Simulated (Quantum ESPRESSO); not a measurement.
**Input and output of a self-consistent single point for C (Fd-3m, 2 atoms in the cell) (Quantum ESPRESSO)**

Method of the run: LDA (PZ), GBRV 1.5 ultrasoft (LDA) pseudopotentials (plane waves; Quantum ESPRESSO).

Input as run:

```fortran
&control
 calculation = 'scf'
 prefix = 'pwscf'
 outdir = './tmp/'
 pseudo_dir = './'
 tprnfor = .true.
 tstress = .true.
/
&system
 ibrav = 0
 nat = 2
 ntyp = 1
 ecutwfc = 40
 ecutrho = 200
 occupations = 'smearing'
 smearing = 'fd'
 degauss = 0.0036749
/
&electrons
 conv_thr = 1.0d-9
 mixing_beta = 0.3
/
ATOMIC_SPECIES
C     12.0110  c_lda_v1.2.uspp.F.UPF
CELL_PARAMETERS angstrom
   0.0000000000     1.8117100000     1.8117100000
   1.8117100000     0.0000000000     1.8117100000
   1.8117100000     1.8117100000     0.0000000000
ATOMIC_POSITIONS angstrom
C     1.8117100000    1.8117100000    1.8117100000
C     2.7175650000    2.7175650000    2.7175650000
K_POINTS automatic
11 11 11  0 0 0
```

The program printed (abridged):

```
     Message from routine setup:
     using ibrav=0 with symmetry is DISCOURAGED, use correct ibrav instead
     G-vector sticks info
     --------------------
     sticks:   dense  smooth     PW     G-vecs:    dense   smooth      PW
     Sum         313     253     91                 3839     2733     561

     bravais-lattice index     =            0
     lattice parameter (alat)  =       4.8418  a.u.
     unit-cell volume          =      80.2588 (a.u.)^3
     number of atoms/cell      =            2
     number of atomic types    =            1
     number of electrons       =         8.00
     number of Kohn-Sham states=            8
     kinetic-energy cutoff     =      40.0000  Ry
     charge density cutoff     =     200.0000  Ry
     scf convergence threshold =      1.0E-09
     mixing beta               =       0.3000
     number of iterations used =            8  plain     mixing
     Exchange-correlation= SLA  PZ   NOGX NOGC
                           (   1   1   0   0   0   0   0)

     crystal axes: (cart. coord. in units of alat)
               a(1) = (   0.000000   0.707107   0.707107 )
               a(2) = (   0.707107   0.000000   0.707107 )
               a(3) = (   0.707107   0.707107   0.000000 )

     reciprocal axes: (cart. coord. in units 2 pi/alat)
               b(1) = ( -0.707107  0.707107  0.707107 )
               b(2) = (  0.707107 -0.707107  0.707107 )
               b(3) = (  0.707107  0.707107 -0.707107 )

     ./c_lda_v1.2.uspp.F.UPF
     Pseudo is Ultrasoft + core correction, Zval =  4.0
     Using radial grid of  721 points,  4 beta functions with:
     Q(r) pseudized with  8 coefficients,  rinner =    1.100   1.100   1.100

     atomic species   valence    mass     pseudopotential
     C                 4.00    12.01100     C ( 1.00)

     48 Sym. Ops., with inversion, found (24 have fractional translation)

   Cartesian axes

     site n.     atom                  positions (alat units)
         1        C      tau(   1) = (   0.7071068   0.7071068   0.7071068  )
         2        C      tau(   2) = (   1.0606602   1.0606602   1.0606602  )

     number of k points=    56  Fermi-Dirac smearing, width (Ry)=  0.0037
                       cart. coord. in units 2pi/alat
        k(    1) = (   0.0000000   0.0000000   0.0000000), wk =   0.0015026
        k(    2) = (   0.0642824   0.0642824  -0.0642824), wk =   0.0120210
        k(    3) = (   0.1285649   0.1285649  -0.1285649), wk =   0.0120210
   [... 53 lines left out ...]

     Dense  grid:     3839 G-vectors     FFT dimensions: (  24,  24,  24)

     Smooth grid:     2733 G-vectors     FFT dimensions: (  20,  20,  20)

     Initial potential from superposition of free atoms

     starting charge       7.9999, renormalised to       8.0000

     Self-consistent Calculation

     iteration #  1     ecut=    40.00 Ry     beta= 0.30
     Davidson diagonalization with overlap
     ethr =  1.00E-02,  avg # of iterations =  2.6

     total energy              =     -23.06682370 Ry
     estimated scf accuracy    <       0.10971179 Ry

     iteration #  2     ecut=    40.00 Ry     beta= 0.30
     Davidson diagonalization with overlap
     ethr =  1.37E-03,  avg # of iterations =  1.0

     total energy              =     -23.04572027 Ry
     estimated scf accuracy    <       0.04282949 Ry

     iteration #  3     ecut=    40.00 Ry     beta= 0.30
     Davidson diagonalization with overlap
     ethr =  5.35E-04,  avg # of iterations =  1.9

     total energy              =     -23.05050890 Ry
     estimated scf accuracy    <       0.00040698 Ry

   [... 4 blocks of this kind left out ...]

     iteration #  8     ecut=    40.00 Ry     beta= 0.30
     Davidson diagonalization with overlap
     ethr =  4.79E-11,  avg # of iterations =  2.0

     total energy              =     -23.05054916 Ry
     estimated scf accuracy    <          2.7E-09 Ry

     iteration #  9     ecut=    40.00 Ry     beta= 0.30
     Davidson diagonalization with overlap
     ethr =  3.32E-11,  avg # of iterations =  1.0

     End of self-consistent calculation

          k = 0.0000 0.0000 0.0000 (   331 PWs)   bands (ev):

    -8.4307  12.2605  12.2605  12.2605  17.6712  17.6712  17.6712  24.7560

          k = 0.0643 0.0643-0.0643 (   335 PWs)   bands (ev):

    -8.2096  10.9027  11.9031  11.9031  18.1383  18.1383  18.4307  24.9532

   [... 54 blocks of this kind left out ...]

     the Fermi energy is    14.4599 ev

!    total energy              =     -23.05054916 Ry
     estimated scf accuracy    <          3.1E-11 Ry
     smearing contrib. (-TS)   =      -0.00000000 Ry
     internal energy E=F+TS    =     -23.05054916 Ry

     The total energy is F=E-TS. E is the sum of the following terms:
     one-electron contribution =       7.42456092 Ry
     hartree contribution      =       1.96451477 Ry
     xc contribution           =      -7.26499299 Ry
     ewald contribution        =     -25.17463186 Ry

     convergence has been achieved in   9 iterations

     Forces acting on atoms (cartesian axes, Ry/au):

     atom    1 type  1   force =     0.00000000    0.00000000    0.00000000
     atom    2 type  1   force =     0.00000000    0.00000000    0.00000000

     Total force =     0.000000     Total SCF correction =     0.000000

          total   stress  (Ry/bohr**3)                   (kbar)     P=     -310.98
  -0.00211400   0.00000000  -0.00000000         -310.98        0.00       -0.00
   0.00000000  -0.00211400   0.00000000            0.00     -310.98        0.00
  -0.00000000   0.00000000  -0.00211400           -0.00        0.00     -310.98

   JOB DONE.
```

The run converged in 9 iterations.

The starting cell comes from a database of computed structures (which also holds hypothetical and non-ambient phases and stackings), without a prior relaxation at this level. Its lattice was rescaled by a random factor within 2.5 % of one. With a pressure of about -31 GPa the cell is away from its equilibrium volume at this level.
